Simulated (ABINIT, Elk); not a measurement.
An ABINIT input for a self-consistent single point of HfC (P1, 2 atoms in the cell) (DFT, PBE, plane waves, norm-conserving pseudopotentials (PseudoDojo nc-sr-05 PBE standard)):

```
# HfC, PseudoDojo nc-sr-05 PBE standard
pp_dirpath "./"
pseudos "Hf.upf, C.upf"
acell 3.2769308139 3.2769308139 3.2769308139 Angstrom
rprim
         0.0000000000    0.7071067812    0.7071067812
         0.7071067812    0.0000000000    0.7071067812
         0.7071067812    0.7071067812    0.0000000000
natom 2
ntypat 2
znucl 72 6
typat 1 2
xcart
         0.0126423158    2.3242281313    2.3208126669
         2.3044976842    2.3100518687    2.3134673331
      Angstrom
ecut 1116 eV
ixc 11
occopt 7
tsmear 0.00367493
nband 13
kptopt 1
ngkpt 10 10 10
nshiftk 1
shiftk 0 0 0
nstep 60
toldfe 1.0e-09
prtwf 0
prtden 0
enunit 2
```

Translate this input to Elk.

This is the input that was run; spellings and numerical settings could be chosen otherwise.

```
tasks
  0

xctype
  20

rgkmax
  8.0

gmaxvr
  16.0

nxlo
  2

lorbcnd
  .true.

lmaxi
  3

stype
  0

swidth
  0.00367493

maxscl
  100

scale
  1.889726125

avec
    0.0000000000    2.3171400000    2.3171400000
    2.3171400000    0.0000000000    2.3171400000
    2.3171400000    2.3171400000    0.0000000000

sppath
  './'

atoms
  2
  'Hf.in'
  1
  -0.0004060000  0.0019910000  0.0034650000    0.0 0.0 0.0
  'C.in'
  1
  0.5004060000  0.4980090000  0.4965350000    0.0 0.0 0.0

ngridk
  10 10 10
```

Basis settings and potentials, where a program has them, do not carry over. This input uses DFT, PBE, all-electron FP-LAPW, Elk's shipped species files, APW+lo basis with extra local orbitals.

The starting cell comes from a database of computed structures (which also holds hypothetical and non-ambient phases and stackings), without a prior relaxation at this level. Its atoms were displaced at random from the sites of space group no. 225.
